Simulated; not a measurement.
## A computed series for OsO2: response to strain

Base system: OsO2 in the rutile structure (space group P4_2/mnm, No. 136; a = 4.455 Å, c = 3.180 Å). Axes: x, y, z lie along a, b, c of the conventional cell.

Strains are applied to the cell and any free atomic positions relax; under biaxial strain the out-of-plane vector relaxes too; under stress the whole cell relaxes.

Computed with PBEsol, no spin-orbit coupling.

Notes on the quantities. pressure: mean of the normal stresses, compression positive.

| change | pressure | shortest interatomic distance |
|---|---|---|
| base | 0.0 GPa | 1.945 Å |
| biaxial strain −4.48 %, plane normal [001], relaxed out of plane | 18.1 GPa | 1.888 Å |
| biaxial strain −0.87 %, plane normal [001], relaxed out of plane | 2.9 GPa | 1.934 Å |
| isotropic strain +2.71 % | -21.2 GPa | 2.000 Å |
| uniaxial stress, 5 GPa tension along z | – | 1.944 Å |

Without a gap, meshes like the base's 11×11×15 leave anisotropic stresses uncertain by several tenths of a GPa, and small strain energies with them. Stability under load was not tested beyond the relaxation. No Hubbard U is applied, and correlation can decide whether such a compound is a metal. The final runs are not spin-polarised.
